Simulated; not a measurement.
Consider interstitial Li in CaCl2 (Pnnm), charge state +1. Calculation: PBE, PAW (plane waves to 420 eV).

Settings: 72 host sites, the relaxed PBE lattice, the Γ point alone, smearing 0.01 eV, spin-restricted, no image-charge correction. Energies are static. The charge state is imposed; whether it is stable for some Fermi level was not computed. Sites that were not tried may lie lower.

Barriers: single points on a 2×2×2 k-point mesh shifted by half a step at the bands' geometries.

Relaxed starting cell (atoms counted from 1):

```
Ca24LiCl48
1.0
   12.86348     0.00000     0.00000
    0.00000    12.96449     0.00000
    0.00000     0.00000    12.58357
Ca Cl Li
24 48 1
Direct
  0.25328   0.24989   0.16872
  0.24831   0.24763   0.49982
  0.25113   0.25004   0.83253
  0.24965   0.75269   0.16811
  0.24871   0.74988   0.49921
  0.26422   0.75189   0.82968
  0.74603   0.25085   0.16871
  0.75103   0.25307   0.49980
  0.74820   0.25063   0.83254
  0.74975   0.74807   0.16809
  0.75064   0.75081   0.49917
  0.73518   0.74871   0.82971
  0.99770   0.01240   0.00364
  0.99983   0.99956   0.33411
  0.99681   0.00024   0.66519
  0.00151   0.48827   0.00364
  0.99948   0.50115   0.33414
  0.00250   0.50039   0.66517
  0.49962   0.00267   0.00108
  0.50257   0.99884   0.33337
  0.50009   0.00467   0.66445
  0.49981   0.49805   0.00109
  0.49681   0.50193   0.33339
  0.49939   0.49597   0.66446
  0.39910   0.09396   0.16817
  0.39828   0.09483   0.49754
  0.39709   0.09417   0.83346
  0.39401   0.59471   0.16434
  0.39632   0.59500   0.50131
  0.40122   0.59366   0.83293
  0.89379   0.09444   0.16973
  0.89770   0.09519   0.50020
  0.89818   0.09556   0.83259
  0.90179   0.59578   0.16271
  0.90056   0.59707   0.50139
  0.90571   0.60627   0.83965
  0.10555   0.40628   0.16974
  0.10175   0.40558   0.50017
  0.10121   0.40515   0.83260
  0.09760   0.90497   0.16268
  0.09890   0.90369   0.50137
  0.09378   0.89447   0.83966
  0.60015   0.40668   0.16820
  0.60101   0.40578   0.49750
  0.60229   0.40652   0.83351
  0.60529   0.90600   0.16436
  0.60307   0.90569   0.50127
  0.59820   0.90700   0.83291
  0.14894   0.15789   0.00057
  0.14763   0.15417   0.33215
  0.14874   0.15094   0.66869
  0.14018   0.66096   0.99235
  0.14694   0.65715   0.33206
  0.14881   0.65847   0.67167
  0.64813   0.15600   0.99975
  0.64847   0.15564   0.33540
  0.64903   0.15736   0.66562
  0.64782   0.65507   0.00136
  0.64838   0.65529   0.33317
  0.64771   0.65163   0.66273
  0.35129   0.34462   0.99973
  0.35093   0.34500   0.33540
  0.35031   0.34331   0.66564
  0.35160   0.84561   0.00131
  0.35111   0.84531   0.33323
  0.35174   0.84897   0.66276
  0.85022   0.34293   0.00055
  0.85168   0.34657   0.33215
  0.85054   0.34980   0.66869
  0.85923   0.83973   0.99226
  0.85240   0.84362   0.33209
  0.85064   0.84215   0.67169
  0.99974   0.75037   0.90936
```
Cell charge +1.

End state 1 differs by these moves (Å; atoms that move under 0.08 Å are left out):

```json
[
 {"atom": "4", "element": "Ca", "Δx": "0.19", "Δy": "-0.01", "Δz": "0.04"},
 {"atom": "6", "element": "Ca", "Δx": "-0.18", "Δy": "0.01", "Δz": "0.04"},
 {"atom": "10", "element": "Ca", "Δx": "-0.18", "Δy": "0.01", "Δz": "0.04"},
 {"atom": "12", "element": "Ca", "Δx": "0.19", "Δy": "-0.01", "Δz": "0.04"},
 {"atom": "13", "element": "Ca", "Δx": "0.00", "Δy": "0.01", "Δz": "-0.08"},
 {"atom": "16", "element": "Ca", "Δx": "0.00", "Δy": "-0.01", "Δz": "-0.08"},
 {"atom": "20", "element": "Ca", "Δx": "-0.03", "Δy": "0.08", "Δz": "0.04"},
 {"atom": "21", "element": "Ca", "Δx": "0.03", "Δy": "-0.08", "Δz": "0.04"},
 {"atom": "23", "element": "Ca", "Δx": "0.04", "Δy": "-0.08", "Δz": "0.04"},
 {"atom": "24", "element": "Ca", "Δx": "-0.03", "Δy": "0.07", "Δz": "0.04"},
 {"atom": "28", "element": "Cl", "Δx": "0.09", "Δy": "-0.03", "Δz": "0.05"},
 {"atom": "30", "element": "Cl", "Δx": "-0.10", "Δy": "0.00", "Δz": "0.04"},
 {"atom": "34", "element": "Cl", "Δx": "0.05", "Δy": "0.14", "Δz": "-0.02"},
 {"atom": "36", "element": "Cl", "Δx": "-0.05", "Δy": "-0.14", "Δz": "-0.01"},
 {"atom": "40", "element": "Cl", "Δx": "-0.05", "Δy": "-0.14", "Δz": "-0.02"},
 {"atom": "42", "element": "Cl", "Δx": "0.05", "Δy": "0.14", "Δz": "-0.01"},
 {"atom": "46", "element": "Cl", "Δx": "-0.07", "Δy": "0.03", "Δz": "0.05"},
 {"atom": "48", "element": "Cl", "Δx": "0.10", "Δy": "0.00", "Δz": "0.04"},
 {"atom": "52", "element": "Cl", "Δx": "0.00", "Δy": "0.00", "Δz": "0.20"},
 {"atom": "60", "element": "Cl", "Δx": "0.00", "Δy": "0.06", "Δz": "0.06"},
 {"atom": "66", "element": "Cl", "Δx": "0.00", "Δy": "-0.06", "Δz": "0.06"},
 {"atom": "70", "element": "Cl", "Δx": "0.00", "Δy": "0.00", "Δz": "0.20"},
 {"atom": "73", "element": "Li", "Δx": "0.00", "Δy": "0.00", "Δz": "2.28"}
]
```

Question: What is the computed forward and backward barriers to end state 1 (PBE, PAW)?

Answer: forward 0.081 eV, backward 0.081 eV; at the saddle point atom 73 has neighbours 2 Cl at 2.39, Cl at 2.72, Cl at 2.74, Cl at 2.87, Cl at 2.90 Å. The saddle point's order was not checked, and it lies on a symmetry element of the cell, where a band can be held.

End state 2 differs by these moves (Å; atoms that move under 0.08 Å are left out):

```
atom  element     Δx     Δy     Δz
----  -------  -----  -----  -----
13         Ca  -0.01  -0.16  -0.04
15         Ca   0.01   0.16  -0.04
16         Ca   0.01   0.16  -0.04
18         Ca  -0.01  -0.16  -0.04
36         Cl   0.00   0.00  -0.17
42         Cl   0.00   0.00  -0.17
49         Cl   0.00  -0.09  -0.04
51         Cl   0.01   0.09  -0.04
52         Cl   0.11  -0.03   0.02
54         Cl  -0.11   0.03   0.02
67         Cl   0.01   0.09  -0.04
69         Cl   0.00  -0.09  -0.04
70         Cl  -0.11   0.03   0.02
72         Cl   0.11  -0.03   0.02
73         Li   0.00   0.00  -1.93
```

Question: Give the forward and backward barriers to end state 2 at the level PBE, PAW.

Answer: forward 0.059 eV, backward 0.059 eV; at the saddle point atom 73 has neighbours 2 Cl at 2.39, 2 Cl at 2.78, 2 Cl at 2.81 Å. The saddle point's order was not checked, and it lies on a symmetry element of the cell, where a band can be held.
